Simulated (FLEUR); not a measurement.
# Convergence study of the basis cutoff for ZnS (R3m, 2 atoms in the cell)

```xyz
2
Lattice="0.0000 2.7185 2.7185 2.7185 0.0000 2.7185 2.7185 2.7185 0.0000" Properties=species:S:1:pos:R:3 pbc="T T T"
Zn     0.0289     0.0289     0.0289
S      1.3593     1.3593     1.3593
```

Computed with FLEUR with PBE, all-electron FLAPW (FLEUR), scalar-relativistic valence.

Base settings: Kmax = 4.1 1/bohr; GmaxXC = 14.3 1/bohr; xcFunctional = pbe; jspins = 1; l_soc = F; mode = hist; fermiSmearingEnergy = 0.00073499 Htr; mesh (inpgen div1-3) = 3 3 3; inpgen gamma flag = false; Gmax = 14.3 1/bohr.

Moved along: Gmax, GmaxXC.

The second cell is the first with its lattice scaled by 0.98.

The mesh stays at the base's, so the ladder's end is converged at best in this setting alone.

Only quantities that move along the ladder and can be compared are tabulated; the gap is left out on so coarse a mesh.

These are the values that this program gave, and no reference: the default basis lacks the next d shell.

Core times come from one kind of shared machine, to one figure; runs under 30 s give none.

The starting cell has typed, rounded lattice constants, without a prior relaxation at this level. Its lattice was rescaled by up to half a per cent. One atom was moved a little off its site on purpose. Values depend on the basis (sphere radii, cutoffs, local orbitals), which need not be converged.

Steps (Kmax): 2.43 1/bohr; 2.59 1/bohr; 2.75 1/bohr; 2.9 1/bohr; 3.04 1/bohr; 3.18 1/bohr; 3.43 1/bohr; 3.67 1/bohr; 3.89 1/bohr; 4.1 1/bohr; 4.3 1/bohr; 4.49 1/bohr; 4.76 1/bohr; 5.02 1/bohr; 5.42 1/bohr.

Task: What is the state of the energy of the compressed cell less the first at the end of the ladder?

Result: Still drifting one way, by 0.42 meV/atom over the last two steps, so the last step is no safe reference.

Task: What is the coarsest Kmax that holds the forces within 0.02 eV/Å of the last step, with all finer ones?

Result: 2.75 1/bohr; the step before is off by 0.039 eV/Å.

Task: What is the coarsest Kmax that holds the free energy within 5 meV/atom of the last step, with all finer ones?

Result: 4.49 1/bohr; the step before is off by 6.0 meV/atom.

```csv
Kmax,free energy less the last step's (meV/atom),energy of the compressed cell less the first (meV/atom),largest difference of a force vector from the last step's (eV/Å),core time / last (rough)
2.43 1/bohr,2661.12,66.82,0.119,–
2.59 1/bohr,1779.95,-198.19,0.039,–
2.75 1/bohr,886.04,117.97,0.003,–
2.9 1/bohr,588.70,78.37,0.006,–
3.04 1/bohr,340.06,38.50,0.002,–
3.18 1/bohr,219.17,37.23,0.003,–
3.43 1/bohr,90.95,42.97,0.004,–
3.67 1/bohr,36.12,40.82,0.006,–
3.89 1/bohr,17.03,37.09,0.006,–
4.1 1/bohr,9.76,35.68,0.004,0.5
4.3 1/bohr,5.96,35.07,0.004,–
4.49 1/bohr,3.71,35.04,0.003,0.5
4.76 1/bohr,1.80,34.75,0.002,0.5
5.02 1/bohr,0.87,34.47,0.002,0.5
5.42 1/bohr,0.00,34.33,0.000,1
```
